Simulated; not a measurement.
N on the 1x1 (111) surface of fcc Ag, one in a 2x2 cell, started at the site 'hollow Ag-Ag-Ag over Ag at depth 4.7 Å'

All values below come from PBE (plane waves to 420 eV, PAW).

Set-up: 17 atoms, 7.1 Å thick at the start under the adsorbate (thin: gaps and levels are the slab's own); mesh 6x6x1; 0.1 eV smearing; dipole correction on; 8 atoms held, the rest relaxed; start symmetry kept, larger cells not searched; spin-polarised, no spin-orbit, no U, no dispersion correction. The starting moment vanished. At the end it is bonded to 3 Ag. In PBE it is, or lies within 0.03 eV of, the lowest of the starts that converged.

```
Property                                                                                                                   Value
--------------------------------------------------------------------------------------  ----------------------------------------
adsorption energy against ½ N2(g)                                                                                        3.03 eV
work function of the top face                                                                                            5.55 eV
change of the work function                                                                                              1.11 eV
change of the step from the bottom to the top vacuum level, against the clean slab                                       1.05 eV
energy released by relaxation                                                                                            0.34 eV
height of the binding atom over the mean of the host atoms within 0.3 Å of the top one                                   1.100 Å
magnetic moment of the cell                                                                                              0.00 μB
nearest host atoms of the binding atom                                                  Ag at 2.06 Å, Ag at 2.06 Å, Ag at 2.06 Å
largest move of a host atom                                                                                               0.07 Å
cost                                                                                                     roughly 23 core-minutes
```

A negative adsorption energy means that the adsorbate is more stable on the surface than in its reference.
